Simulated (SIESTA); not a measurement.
Worked example: relaxation of the atoms of SrNi2As2 (I4/mmm, lowered to I4mm at the start by the moved Sr atom; 5 atoms in the cell) in SIESTA.

Method of the run: SIESTA with LDA PW92, numerical atomic orbitals DZP, PseudoDojo LDA standard norm-conserving potentials (rewritten from UPF to PSML).

The change in words: one atom moved by 0.15 angstrom; MD.TypeOfRun: default → CG; MD.Steps: default → 40; MD.MaxForceTol: default → 0.001 eV/Ang. Reference geometry:
```yaml
crystal:
  lattice:
    - [-2.04681, 2.04681, 5.52308]
    - [2.04681, -2.04681, 5.52308]
    - [2.04681, 2.04681, -5.52308]
  atoms:
    - { symbol: Sr, position: [0.00000, 0.00000, 0.00000] }
    - { symbol: Ni, position: [0.75000, 0.25000, 0.50000] }
    - { symbol: Ni, position: [0.25000, 0.75000, 0.50000] }
    - { symbol: As, position: [0.64527, 0.64527, 0.00000] }
    - { symbol: As, position: [0.35473, 0.35473, 0.00000] }
```

Reference input (self-consistent single point, DFT, LDA PW92, numerical atomic orbitals DZP, PseudoDojo LDA standard norm-conserving potentials (rewritten from UPF to PSML)): XC.functional = LDA; XC.authors = PW92; potentials = PseudoDojo LDA standard; PAO.BasisSize = DZP; PAO.EnergyShift = 0.01 Ry; MeshCutoff = 400 Ry; kgrid.MonkhorstPack = 5 5 5; OccupationFunction = FD; ElectronicTemperature = 100 meV; MaxSCFIterations = 150; SCF.Mixer.Method = Broyden; SCF.Mixer.Weight = 0.2. This run's input differs from it in these lines:

```diff
@@ -19,3 +19,3 @@
 %block AtomicCoordinatesAndAtomicSpecies
-     0.000000000    0.000000000    0.000000000  1
+     0.000000000   -0.000000000    0.149995752  1
      0.000000000    2.046813000    2.761539000  2
@@ -45,2 +45,5 @@
 Diag.ParallelOverK           true
+MD.TypeOfRun                 CG
+MD.Steps                     40
+MD.MaxForceTol               0.001 eV/Ang
 WriteForces                  true
```

Output, abridged:

```
        iscf     Eharris(eV)        E_KS(eV)     FreeEng(eV)     dDmax    Ef(eV) dHmax(eV)
   scf:    1   -15732.984375   -15793.546022   -15793.750962  1.357487 -2.146123 27.207014
   scf:    2   -15776.970046   -15812.838995   -15812.933796  0.831011 -4.553812 13.533115
   scf:    3   -15823.327153   -15820.559636   -15820.683834  0.278445 -3.921961  2.340098
   scf:    4   -15819.325917   -15820.445712   -15820.584826  0.126354 -3.616780  3.365253
   scf:    5   -15820.977316   -15820.866758   -15820.999180  0.065770 -3.790714  0.311852
   [... 6 lines left out ...]
   scf:   12   -15820.874012   -15820.874011   -15821.006398  0.000032 -3.790887  0.000520
   scf:   13   -15820.874013   -15820.874012   -15821.006398  0.000017 -3.790929  0.000326
   scf:   14   -15820.874013   -15820.874012   -15821.006398  0.000011 -3.790951  0.000313
   scf:   15   -15820.874013   -15820.874013   -15821.006398  0.000009 -3.790968  0.000509
SCF Convergence by DM+H criterion
max |DM_out - DM_in|         :     0.0000087684
max |H_out - H_in|      (eV) :     0.0005093466
SCF cycle converged after 15 iterations

Using DM_out to compute the final energy and forces

siesta: E_KS(eV) =           -15820.8740

siesta: E_KS - E_eggbox =    -15820.8740

siesta: Atomic forces (eV/Ang):
     1    0.000069    0.000069   -0.681262
     2   -0.001169    0.001295    0.207827
     3    0.001295   -0.001169    0.207835
     4   -0.000572   -0.000572    0.180882
     5    0.000984    0.000984    0.085379
   Tot    0.000606    0.000606    0.000660
   Max    0.681262
   Res    0.198414    sqrt( Sum f_i^2 / 3N )
   Max    0.681262    constrained

Stress tensor Voigt[x,y,z,yz,xz,xy] (kbar):       53.49       53.49       62.31        0.01        0.01        0.14
   [... lines left out ...]
outcell: Cell volume (Ang**3)        :     92.5545
        iscf     Eharris(eV)        E_KS(eV)     FreeEng(eV)     dDmax    Ef(eV) dHmax(eV)
siesta: FreeEng =    -15821.057488
   [... lines left out ...]
siesta:     0.035155    0.000110   -0.000018
siesta:     0.000110    0.035155   -0.000018
siesta:    -0.000018   -0.000018    0.040816

siesta: Cell volume =         92.554492 Ang**3

siesta: Pressure (static):
siesta:                Solid            Molecule  Units
siesta:          -0.00040344         -0.00040337  Ry/Bohr**3
siesta:          -0.03704175         -0.03703610  eV/Ang**3
siesta:         -59.34742895        -59.33836818  kBar
```

The run converged. 

Summary of the result:
- Free energy E − TS = -15821.0575 eV
- Fermi level (on the code's own zero) = -3.78 eV
- Pressure = -5.93 GPa
- Relaxation steps = 27

The starting cell comes from a database of computed structures (which also holds hypothetical and non-ambient phases and stackings), without a prior relaxation at this level. Its lattice was rescaled by up to half a per cent. For this run, on top of that: one atom moved by 0.15 angstrom. Spin polarisation is off, so a magnetic state, if there is one, cannot be reached. Values carry the incompleteness of an atom-centred basis.

Cost on one core of a shared machine: roughly 20 min.
